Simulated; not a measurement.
Defect: interstitial O in zinc-blende AlSb, neutral cell. The step: a concerted move, in which O travels most; the atom moves 1.54 Å along (0.00, -0.17, 0.17) of the unit cell; the moving atom starts with neighbours Al at 1.71; Sb at 1.97 Å and ends with Al at 1.71; Sb at 1.97 Å. DFT values are from the program (plane-wave PAW, 420 eV unless said) in a cell of 64 host sites, spin-restricted, static, with no finite-size correction. The charge state is imposed; whether it is stable for some Fermi level was not computed. Sites that were not tried may lie lower. For the PBE band: the program found a first-order saddle point.

| Level | Forward barrier (eV) | Cost of the band or of the saddle's single point |
|---|---|---|
| CHGNet universal potential (has no charge state), its own band | 0.22 | - |
| PBE, one k-point at (0.250, 0.250, 0.250), band relaxed | 0.95 | around 50 core-minutes (rough) |
| PBE, a 2×2×2 k-point mesh shifted by half a step, same geometries | 1.12 | roughly 4 core-minutes |
| r2SCAN at 500 eV, one k-point at (0.250, 0.250, 0.250), same geometries | ___ | roughly 2.1 core-minutes |

### Question
Complete the blanks.

### Answer

- r2SCAN at 500 eV, one k-point at (0.250, 0.250, 0.250), same geometries, Forward barrier (eV): 1.18

The program is an electronic-structure code.
